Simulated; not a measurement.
Base system: Bi2Se3 in the Bi2Te3 type structure (space group R-3m, No. 166; a = 4.1446 Å, c = 29.2658 Å (hexagonal axes)). Axes: x lies along a and z along c of the hexagonal cell.

The values are results of r2SCAN+rVV10, PAW, 500 eV (scalar-relativistic without spin-orbit coupling), not measurements.

Strains are applied to the cell and any free atomic positions relax; under biaxial strain the out-of-plane vector relaxes too.

One change was made to it. Results:

The band gap goes up by 0.22 eV (0.60 eV → 0.82 eV); the energy goes up by 16 meV/atom; the valence-band top at Γ (three highest levels, from the VBM) becomes 0.00, -1.24, -1.24 eV (base: 0.00, -1.23, -1.23 eV); the pressure (mean of the normal stresses, compression positive) goes from zero to 2.01 GPa.

Question: Which change produced these results?
A) biaxial strain +2.03 %, plane normal [001], relaxed out of plane
B) biaxial strain −3.09 %, plane normal [001], relaxed out of plane
C) isotropic strain −2.24 %

Answer: B, biaxial strain −3.09 %, plane normal [001], relaxed out of plane. For comparison, the band gap in the other runs: biaxial strain +2.03 %, plane normal [001], relaxed out of plane gives 0.45 eV; isotropic strain −2.24 % gives 0.46 eV.

Spin-orbit coupling, missing from these runs, inverts the band edges of Bi2Se3 at Γ and makes it a topological insulator, so the gaps and their trend with strain hold for the scalar-relativistic bands only. Whether these cells are dynamically stable was not tested.
